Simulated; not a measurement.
Take HgS in the zinc blende structure (space group F-43m, No. 216; a = 5.992 Å) as the base. Axes: x, y, z lie along the cube axes.

Level of theory: PBE, PAW, cutoff 420 eV, scalar-relativistic without spin-orbit coupling.

For the base:

| Property | Result |
|---|---|
| Volume per atom | 26.89 Å³ |

It is then changed as follows: tensile biaxial strain of 0.50 % in the plane normal to [001], as in epitaxy on a mismatched substrate; the out-of-plane cell vector and the atoms relax.

Question: Estimate the effect on the volume per atom.

Answer: The volume per atom grows by 0.07 Å³ to 26.96 Å³.

No phonon test of stability was made. The final runs are not spin-polarised.
